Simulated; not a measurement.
The reference is Mo in the bcc (W type) structure (space group Im-3m, No. 229; relaxed with 0.1 eV smearing).

```
Mo
1.0
   -1.58057     1.58057     1.58057
    1.58057    -1.58057     1.58057
    1.58057     1.58057    -1.58057
Mo
1
Direct
  0.00000   0.00000   0.00000
```

Cartesian axes are those of the cell as printed.

Computed with PBE, scalar-relativistic without spin-orbit coupling.

Base values:

```
Property                           Result
-----------------------------  ----------
Shortest interatomic distance  5.173 bohr
Pressure                          0.0 GPa
```

Now apply this change: uniaxial strain ε_zz = −2.50 %, all other strain components held at zero; the atoms relax in the strained cell.

Question: What happens to the energy relative to the base?

Answer: The energy increases by 15 meV/atom.

Question: How does this affect the shortest interatomic distance?

Answer: The shortest interatomic distance drops by 0.0427 bohr, from 5.173 bohr to 5.131 bohr.

Question: Predict the new pressure.

Answer: The pressure (mean of the normal stresses, compression positive) goes from zero to 7.0 GPa.

Stability against distortions was not tested. The final runs are not spin-polarised.
